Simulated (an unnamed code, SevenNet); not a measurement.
For 1T (CdI2-type) MgCl₂, the machine-learned potential SevenNet-0 (trained on PBE and PBE+U data) gives:

- lattice parameter a = 3.682 Å
- c axis length = 7.256 Å

Problem. What does PBE-D4 (unnamed code, PAW) give for the same quantities?

Solution. 
- lattice constant a: 3.632 Å (drops by 1.4 %)
- lattice parameter c: 5.921 Å (drops by 18 %)

Changes are worked out from the printed values.

Unless a cell is named, each level is at its own relaxed cell (SevenNet-0 28.40, PBE-D4 22.55 Å³/atom).

Caveats: SevenNet-0 keeps the Cl–Mg–Cl layers nearly as thick as PBE-D4 does but widens the van der Waals gap between them, as expected from training on PBE data without a dispersion correction; the cell moved over 20 % in volume from its start (SevenNet-0). The unnamed code's density-functional and Hartree–Fock values are scalar-relativistic unless marked +SOC, with PAW data made under PBE.
